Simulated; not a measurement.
Step 5 of the relaxation of O interstitial in corundum, charge −2: positions (Å) and forces (eV/Å). Level of theory: PBE, PAW (plane waves to 420 eV). 2×2×2 Γ-centred k-points, no spin polarisation. The relaxation began from host sites, with small random moves. Other starts of this defect can end lower.

```
121
Lattice="9.6175 0.0000 0.0000 -4.8088 8.3290 0.0000 0.0000 0.0000 13.1251" Properties=species:S:1:pos:R:3:forces:R:3 pbc="T T T"
Al     0.0867     0.1242     1.7041   -0.0055   -0.0095   -0.0924
Al     0.0034    -0.0039     4.5513   -0.0001   -0.0133   -0.0856
Al    -0.0078    -0.0194     8.5720   -0.0339   -0.0556    0.0271
Al     0.0341     0.0728    11.4001   -0.0714    0.0144    0.1782
Al     0.0131     2.6287     0.2750    0.2255   -0.0035    0.1074
Al     0.0251     2.7751     4.1266   -0.0001   -0.0506   -0.0337
Al     0.0044     2.7717     6.8083   -0.0120    0.0080   -0.0235
Al    -0.0653     2.7770    10.6673   -0.0444    0.0632    0.0312
Al     2.4456     1.4503     2.5675    0.0057   -0.0213   -0.0547
Al     2.4072     1.3886     6.3303    0.0121   -0.0051   -0.0248
Al     2.3986     1.3651     9.0134    0.0065    0.0057   -0.0744
Al     2.2708     1.3012    12.9412    0.0731   -0.1135   -0.1137
O     -0.7551     1.2801     3.3056   -0.0596   -0.0043    0.0827
O     -1.6980     2.9439     9.7431    0.0215    0.0383   -0.0022
O     -1.0758     1.6421    11.7045    0.0243   -0.3107    0.0369
O     -1.4635     2.7805     5.4735   -0.0009    0.0227    0.0159
O      1.5020    -0.0039     3.3077    0.0492   -0.0087    0.0037
O      0.7357     1.2660     9.8614    0.0312    0.0098    0.0576
O      0.7432     1.4969     5.4736    0.0005    0.0103    0.0112
O     -0.7489     4.0563    12.0098   -0.0300   -0.0137   -0.0485
O      1.6666     0.1084     7.6641   -0.0012    0.0329    0.0250
O      1.0544     1.7962     1.5660   -0.4296   -0.0672    0.1437
O      1.4288     2.7349    12.0460    0.0576    0.0956    0.0017
O      0.7407     4.0661     5.5010   -0.0020   -0.0080    0.0123
O      3.0960     0.0969     1.0986   -0.0220    0.0236   -0.0472
O      1.6699     2.6587     7.6628    0.0016   -0.0073    0.0255
O      3.3780    -0.0277     9.7827    0.0046   -0.0224    0.0456
O      1.7554     2.9688     3.4519    0.0828    0.0260    0.0202
O      3.8825     1.3862     7.6554   -0.0046   -0.0056    0.0323
O      3.2065     2.6904     1.1413   -0.0231    0.0049    0.0294
Al    -2.4050     4.1466     1.9195   -0.0086   -0.0308    0.0220
Al    -2.3852     4.1642     4.6077    0.0047    0.0044    0.0260
Al    -2.4096     4.1604     8.4843   -0.0088    0.0216   -0.0629
Al    -2.4160     4.1292    11.1801   -0.0305    0.0373    0.0020
Al    -2.3775     6.9005     0.1846    0.0756   -0.0678   -0.0209
Al    -2.4015     6.9366     4.1219   -0.0049    0.0022    0.0203
Al    -2.4035     6.9472     6.8022   -0.0155   -0.0092   -0.0025
Al    -2.3872     6.8988    10.6236   -0.0858   -0.0212   -0.1150
Al     0.0115     5.5479     2.4174   -0.0037    0.0000    0.0327
Al     0.0039     5.5541     6.3222   -0.0063    0.0105   -0.0118
Al     0.0092     5.5461     8.9916   -0.0033   -0.0116   -0.0302
Al     0.0148     5.4916    12.8801   -0.0184   -0.0324   -0.0190
O     -3.1206     5.4250     3.2896   -0.0154   -0.0014   -0.0346
O     -4.0718     7.0212     9.8203    0.0413   -0.0144   -0.0483
O     -3.1459     5.6172    12.0143    0.0084   -0.0377   -0.0138
O     -3.8678     6.9413     5.4687    0.0133    0.0022    0.0006
O     -0.9133     4.1553     3.2787    0.0010    0.0137    0.0087
O     -1.6668     5.4286     9.8040    0.0159    0.0280    0.0368
O     -1.6578     5.6676     5.4643   -0.0020    0.0000   -0.0301
O     -2.8889     8.1053    11.8470   -0.2043   -0.0006    0.1249
O     -0.7305     4.2823     7.6414   -0.0054    0.0013    0.0107
O     -1.4723     5.5290     1.0915   -0.0077    0.0125   -0.0013
O     -0.8630     6.8593    12.0179    0.0373    0.0103    0.0218
O     -1.6537     8.2199     5.4793    0.0066    0.0007    0.0042
O      0.7353     4.2963     1.0937    0.0437    0.0182   -0.0182
O     -0.7283     6.8233     7.6406    0.0033    0.0002    0.0108
O      0.9230     4.1491     9.8409   -0.0174   -0.0362    0.0078
O     -0.7356     7.0530     3.2810    0.0103   -0.0040   -0.0206
O      1.4823     5.5495     7.6597   -0.0033   -0.0119    0.0231
O      0.7201     6.8233     1.1017    0.0251    0.0241   -0.0070
Al     4.7915    -0.0068     1.9234   -0.0613   -0.0186    0.0269
Al     4.8256    -0.0028     4.6244    0.0119   -0.0002    0.0329
Al     4.8187    -0.0054     8.5070    0.0158    0.0022   -0.0368
Al     4.7810    -0.0241    11.2018    0.0054   -0.0360   -0.0161
Al     4.7753     2.7583     0.2411   -0.0091    0.0124    0.0393
Al     4.8341     2.7977     4.1382   -0.0030    0.0323    0.0163
Al     4.8135     2.7704     6.8105   -0.0184   -0.0122   -0.0133
Al     4.7868     2.7580    10.7083    0.0096    0.0120   -0.0373
Al     7.2171     1.3554     2.4288    0.0063    0.0030    0.0642
Al     7.2274     1.3857     6.3186   -0.0022   -0.0184   -0.0180
Al     7.2177     1.3795     9.0068    0.0000   -0.0355   -0.0115
Al     7.1625     1.3770    12.8429   -0.0385    0.0967   -0.0354
O      4.1017     1.2800     3.3164   -0.0365   -0.0061   -0.0304
O      3.1251     2.8696     9.8494    0.0086   -0.0055    0.0089
O      4.0386     1.4821    12.0378   -0.0167    0.0092    0.0243
O      3.3658     2.7830     5.5054    0.0011    0.0092    0.0107
O      6.2637    -0.0004     3.3021    0.0228    0.0040   -0.0251
O      5.5487     1.2710     9.8447   -0.0172    0.0124    0.0054
O      5.5608     1.5022     5.4704   -0.0016   -0.0018   -0.0099
O      4.0393     4.0431    12.0276   -0.0001   -0.0154    0.0121
O      6.4742     0.1112     7.6425   -0.0193    0.0210    0.0041
O      5.7087     1.3812     1.0912    0.0003   -0.0146   -0.0118
O      6.2135     2.7837    12.0280    0.0002    0.0033    0.0208
O      5.5655     4.0563     5.4733    0.0040   -0.0152   -0.0175
O      7.8361     0.0804     1.1438    0.2019   -0.0047   -0.0508
O      6.4721     2.6577     7.6363    0.0073   -0.0047    0.0077
O      8.1216    -0.0388     9.7929   -0.0189   -0.0516   -0.0600
O      6.4904     2.8808     3.2785    0.0127    0.0011   -0.0201
O      8.6927     1.3824     7.6586    0.0121    0.0131    0.0051
O      7.9387     2.6254     1.0776    0.0065    0.0079   -0.0366
Al     2.4058     4.1517     1.9503    0.0035   -0.0015    0.0551
Al     2.4260     4.1889     4.6583   -0.0004    0.0225    0.0548
Al     2.4087     4.1566     8.5165    0.0065    0.0048   -0.0385
Al     2.3763     4.1316    11.2060   -0.0099   -0.0074   -0.0352
Al     2.3912     6.9213     0.2516   -0.0591   -0.0048    0.0317
Al     2.4242     6.9514     4.1126   -0.0063    0.0054    0.0292
Al     2.4159     6.9430     6.8073    0.0134    0.0074   -0.0012
Al     2.4227     6.9343    10.6853   -0.0199    0.0071   -0.0194
Al     4.8214     5.5820     2.4310   -0.0219   -0.0054    0.0666
Al     4.8224     5.5598     6.3229    0.0204    0.0281   -0.0126
Al     4.8007     5.5466     9.0061   -0.0103   -0.0164   -0.0346
Al     4.8081     5.5276    12.8809    0.0316   -0.0338    0.0244
O      1.6735     5.4634     3.2913   -0.0063   -0.0043   -0.0424
O      0.7490     7.0354     9.8284   -0.0045    0.0139    0.0118
O      1.6714     5.6331    12.0346    0.0103    0.0134   -0.0045
O      0.9404     6.9388     5.4773   -0.0155   -0.0003   -0.0226
O      3.9142     4.1928     3.3113    0.0136    0.0224   -0.0315
O      3.1284     5.4133     9.8339    0.0019    0.0124    0.0280
O      3.1517     5.6726     5.4900   -0.0088   -0.0181   -0.0160
O      1.6417     8.1820    12.0268   -0.0193   -0.0184    0.0203
O      4.0767     4.2712     7.6580   -0.0106   -0.0089    0.0325
O      3.3362     5.5454     1.1013    0.0086   -0.0004    0.0143
O      3.8507     6.8925    12.0187    0.0927    0.1144   -0.0490
O      3.1487     8.2151     5.4680   -0.0085   -0.0040    0.0103
O      5.5491     4.2501     1.0880    0.0070    0.0009   -0.0001
O      4.0784     6.8187     7.6505    0.0086   -0.0113    0.0028
O      5.7175     4.1529     9.8338    0.0014   -0.0243    0.0210
O      4.0795     7.0505     3.2917   -0.0094   -0.0785    0.0390
O      6.2874     5.5470     7.6393    0.0135   -0.0174    0.0024
O      5.5907     6.7483     1.1059   -0.0661    0.1744   -0.0029
O      0.3202     0.6313    -0.0221    0.2582    0.2851   -0.1849
```

The cell's energy here lies 0.50 eV above the relaxed end, reached after 11 steps.
